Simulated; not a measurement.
Consider a 32-atom cell of Ga(P,As) started in the zinc blende structure, site fractions P 0.500, As 0.500, short-range order -0.08 in the first shell of the mixed sites (0 is random, a negative value favours unlike neighbours), space group P1 at the end. Its start:

```yaml
crystal:
  lattice:
    - [-5.62493, 5.62501, 5.62464]
    - [5.62450, -5.62563, 5.62482]
    - [5.62493, 5.62563, -5.62526]
  atoms:
    - { symbol: Ga, position: [0.00143, 0.25026, 0.76223] }
    - { symbol: Ga, position: [0.99872, 0.49960, 0.49829] }
    - { symbol: Ga, position: [0.98985, 0.75004, 0.24042] }
    - { symbol: Ga, position: [0.24862, 0.01104, 0.75941] }
    - { symbol: Ga, position: [0.00878, 0.99910, 0.99834] }
    - { symbol: Ga, position: [0.25141, 0.25034, 0.48944] }
    - { symbol: Ga, position: [0.25945, 0.50051, 0.24933] }
    - { symbol: Ga, position: [0.50119, 0.74955, 0.73977] }
    - { symbol: Ga, position: [0.24033, 0.73870, 0.00164] }
    - { symbol: Ga, position: [0.50977, 0.00047, 0.50970] }
    - { symbol: Ga, position: [0.49102, 0.24967, 0.24054] }
    - { symbol: Ga, position: [0.75939, 0.49963, 0.75933] }
    - { symbol: Ga, position: [0.49893, 0.50041, 0.00912] }
    - { symbol: Ga, position: [0.75279, 0.76129, 0.50217] }
    - { symbol: Ga, position: [0.74849, 0.98904, 0.24814] }
    - { symbol: Ga, position: [0.73946, 0.24986, 0.99067] }
    - { symbol: P, position: [0.24963, 0.49763, 0.00168] }
    - { symbol: As, position: [0.25094, 0.75241, 0.75270] }
    - { symbol: As, position: [0.24974, 0.99917, 0.49974] }
    - { symbol: P, position: [0.49819, 0.25221, 0.99977] }
    - { symbol: P, position: [0.24957, 0.24984, 0.24546] }
    - { symbol: As, position: [0.50149, 0.50001, 0.75260] }
    - { symbol: P, position: [0.50196, 0.74960, 0.49726] }
    - { symbol: As, position: [0.75229, 0.00076, 0.99870] }
    - { symbol: As, position: [0.49853, 0.99920, 0.25024] }
    - { symbol: P, position: [0.75219, 0.25000, 0.75194] }
    - { symbol: As, position: [0.74762, 0.50177, 0.50012] }
    - { symbol: P, position: [0.00024, 0.75062, 0.00006] }
    - { symbol: P, position: [0.74769, 0.74722, 0.25025] }
    - { symbol: P, position: [0.99915, 0.00173, 0.75165] }
    - { symbol: As, position: [0.00039, 0.24821, 0.50296] }
    - { symbol: As, position: [0.00075, 0.50013, 0.24633] }
```

The mixing enthalpy is taken against the end members in the zinc blende type, relaxed in the same cell and mesh.

Computed with PBE (plane waves to 420 eV, PAW). Spin–orbit coupling is left out; PBE gaps are too small against experiment. Its k-point mesh 3×3×3, Fermi–Dirac width 0.01 eV.

```csv
end member,weight,volume per atom (Å³),PBE gap (eV)
GaP,0.500,20.88,1.57
GaAs,0.500,23.70,0.16
```

Task: Predict the alloy's volume, bond lengths, mixing enthalpy and gap.

Result: 
- volume per atom = 22.24 Å³
- Ga–P bonds = 2.400 Å on average, from 2.385 to 2.417 (32)
- As–Ga bonds = 2.471 Å on average, from 2.455 to 2.493 (32)
- mixing enthalpy per site of the mixed sublattice = 14 meV
- departure of the mean lattice parameter from Vegard's line = under 0.15 %, inside the noise of the relaxations
- PBE gap over the mesh and listed points off it = 0.81 eV
